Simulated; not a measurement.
## How the band gap of SnS (Fm-3m, No. 225, 2 atoms in the cell; start mp-1876; a measured phase of this formula has another space group) moves with the method

No measured value is used here.

```
level (code)         value (eV)
-------------------  ----------
LDA               0.00
PBEsol+SOC        0.16
HSE06+SOC         0.31
```

Computed values are for a static lattice. Spin–orbit coupling is included only where a level's name says +SOC; with heavier elements it often lowers gaps, but it can also open one where bands touch without it. The step from LDA to PBEsol+SOC therefore mixes a change of functional with the effect of the coupling. A gap of zero means that the bands touch or overlap; how far they overlap is not shown. Values are at the PBEsol cell. Cutoffs and k meshes differ between the levels. The program's density-functional and Hartree–Fock values are scalar-relativistic unless marked +SOC, with PAW data made under PBE.

A start named mp-… is a Materials Project structure, which need not be a measured phase.

The program is a quantum-chemistry and plane-wave code.
